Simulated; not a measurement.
Starting structure for the (110) surface of germanium, Si on one of 2 surface atoms, no caps (bottom of the slab: built like the top, H on every dangling bond, free).

```yaml
crystal:
  lattice:
    - [4.07294, 0.00000, 0.00000]
    - [0.00000, 5.76000, 0.00000]
    - [0.00000, 0.00000, 30.00000]
  atoms:
    - { symbol: Ge, position: [0.00000, 0.00000, 0.31772] }
    - { symbol: Ge, position: [0.50000, 0.75000, 0.31772] }
    - { symbol: Ge, position: [0.50000, 0.50000, 0.38560] }
    - { symbol: Ge, position: [0.00000, 0.25000, 0.38560] }
    - { symbol: Ge, position: [0.00000, 0.00000, 0.45348] }
    - { symbol: Ge, position: [0.50000, 0.75000, 0.45348] }
    - { symbol: Ge, position: [0.50000, 0.50000, 0.52136] }
    - { symbol: Ge, position: [0.00000, 0.25000, 0.52136] }
    - { symbol: Ge, position: [0.00000, 0.00000, 0.58925] }
    - { symbol: Ge, position: [0.50000, 0.75000, 0.58925] }
    - { symbol: Ge, position: [0.50000, 0.50000, 0.65713] }
    - { symbol: Ge, position: [0.00000, 0.25000, 0.65713] }
    - { symbol: Si, position: [0.00000, 0.00000, 0.72501] }
    - { symbol: Ge, position: [0.50000, 0.75000, 0.72501] }
    - { symbol: H, position: [0.00000, 0.15737, 0.27499] }
    - { symbol: H, position: [0.50000, 0.59263, 0.27499] }
```

Computed with PBE (plane waves to 420 eV, PAW).

Model: 16-atom slab, 13.5 Å thick at the start with caps and adatoms (thin: gaps and levels are the slab's own), 7x5x1 mesh, Fermi-Dirac 0.025 eV, dipole correction, 2 atoms held, the rest relaxed; start symmetry kept, larger cells not searched; no spin (no spin-polarised run to compare, though such a face may carry moments), no spin-orbit, no U. Held atoms (counted from 1): 7, 8.

Which atoms move most when this structure relaxes, how far, and what energy is gained?

the energy falls by 0.55 eV. In PBE it lies 0.22 eV a 1x1 cell over the lowest computed structure of the same composition (Si on one of 2 atoms under the surface, no caps). Moves over a fifth of the largest (Å, atoms counted from 1):

| atom | Δx | Δy | Δz |
|---|---|---|---|
| Si13 | 0.00 | -0.44 | -0.61 |
| Ge14 | 0.00 | -0.10 | 0.21 |

Path of the relaxation:

| step | E − E_final (eV) | largest force component (eV/Å) |
|---|---|---|
| 1 | 0.548 | 0.776 |
| 2 | 0.436 | 0.284 |
| 3 | 0.372 | 0.492 |
| 4 | 0.182 | 0.744 |
| 5 | 0.020 | 0.223 |
| 6 | 0.004 | 0.113 |
| 8 | 0.000 | 0.022 |
